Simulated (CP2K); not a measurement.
Relaxation of the atoms of TiBeB (P-6m2, 3 atoms in the cell) at several settings

```
TiBeB
1.0
    3.27824     0.00000     0.00000
   -1.63912     2.83904     0.00000
    0.00000     0.00000     3.14291
Ti Be B
1 1 1
Direct
  0.00000   0.00000   0.00000
  0.33333   0.66667   0.50000
  0.66667   0.33333   0.50000
```

Base: LDA (Pade form), GPW, DZVP-MOLOPT-SR-GTH basis, GTH-PADE potentials (GTH_POTENTIALS) (CP2K). Its settings: CUTOFF = 600 Ry; REL_CUTOFF = 40 Ry; SMEAR/METHOD = FERMI_DIRAC; ELECTRONIC_TEMPERATURE = 1160.45 K; KPOINTS/SCHEME = MONKHORST-PACK 8 8 7; GAMMA_CENTERED = T; XC_FUNCTIONAL = PADE; Ti/BASIS_SET = DZVP-MOLOPT-SR-GTH; Ti/POTENTIAL = GTH-PADE-q12; Be/BASIS_SET = DZVP-MOLOPT-SR-GTH; Be/POTENTIAL = GTH-PADE-q4; B/BASIS_SET = DZVP-MOLOPT-SR-GTH; B/POTENTIAL = GTH-PADE-q3; METHOD = GPW; EPS_DEFAULT = 1e-10; NGRIDS = 5; SCF_GUESS = ATOMIC; EPS_SCF = 1e-06; MAX_SCF = 100; ADDED_MOS = 4. Starting volume 9.75 Å³ per atom.

Each line gives the change from the base single point and the result:

- atoms moved at random; EPS_SCF: 1e-06 → 1e-07; EXTRAPOLATION: default → USE_GUESS; MAX_FORCE: default → 0.00058; RMS_FORCE: default → 0.00039: pressure -8.66 GPa; largest force (vector length) 0.006 eV/Å; relaxation steps 7; free energy against the base single point 0.0 meV/atom.
- atoms moved at random; EPS_SCF: 1e-06 → 1e-07; EXTRAPOLATION: default → USE_GUESS; MAX_FORCE: default → 9.7e-05; RMS_FORCE: default → 6.5e-05: pressure -8.66 GPa; largest force (vector length) 0.006 eV/Å; relaxation steps 7; free energy against the base single point 0.0 meV/atom.

The starting cell comes from a database of computed structures (which also holds hypothetical and non-ambient phases and stackings), without a prior relaxation at this level. Spin polarisation is off. Values carry the incompleteness of an atom-centred basis.

Left out of this page: 1 run of the series outside the window shown, repeating another row's setting, or not comparable.
